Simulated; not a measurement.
We look at the formation energy of BP (zinc blende, F-43m) from the elements. Reaction: B (R-3m) + P (black phosphorus) → BP (zinc blende). The sign is products less reactants. The value is per atom of the solid.

BP (zinc blende, F-43m), 2 atoms in the cell, k-point mesh 14×14×14 on the run's own vectors.
```xyz
2
Lattice="0.0000 2.2537 2.2537 2.2537 0.0000 2.2537 2.2537 2.2537 0.0000" Properties=species:S:1:pos:R:3 pbc="T T T"
B      0.0000     0.0000     0.0000
P      3.3805     3.3805     3.3805
```

B (R-3m), 12 atoms in the cell, k-point mesh 8×8×8 on the run's own vectors. Conventional cell: a = b = 4.861 Å, c = 12.462 Å, α = β = 90.00°, γ = 120.00°.

P (black phosphorus, Cmce), 4 atoms in the cell, k-point mesh 10×8×10 on the run's own vectors. Conventional cell: a = 3.323 Å, b = 10.194 Å, c = 4.161 Å, α = β = γ = 90.00°.

All numbers come from an electronic-structure code, plane waves with PAW, the program's default PAW set, cutoff 500 eV. The structures are at rest with PBE+D3(BJ); other levels are single points on them. Neutral cells; Fermi-Dirac smearing of at most 0.05 eV in the solids, energies taken to zero width. The lattices are those relaxed with PBE+D3(BJ), so at other levels the solids can be strained. No zero-point or thermal terms. Cells are local rest points, mostly with their start's symmetry.

### Question
Predict the value from r2SCAN+D4.

### Answer
-0.52 eV/atom, for B (R-3m) + P (black phosphorus) → BP (zinc blende).
